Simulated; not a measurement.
Consider SiS₂ in the 2H-MoS2 type structure (space group P6_3/mmc, No. 194; a = 3.1791 Å, c = 11.3153 Å).

Method: Kohn–Sham DFT with the PBEsol-D3(BJ) functional, run with PAW and 420 eV plane waves, without spin-orbit coupling.

Base values:

The volume per atom is 16.51 Å³.

The change: Pt takes the place of Si on all its sites; the structure is relaxed again.

Question: Predict the new volume per atom.

Answer: The volume per atom shrinks by 0.10 Å³, from 16.51 Å³ to 16.40 Å³.

Both crystals are hypothetical in this structure: real SiS₂ has chains of edge-sharing tetrahedra, and real PtS₂ has layers with octahedral Pt (1T). PtS₂ was started from the parent's structure and symmetry, and stability was not tested. No spin polarisation for PtS2.
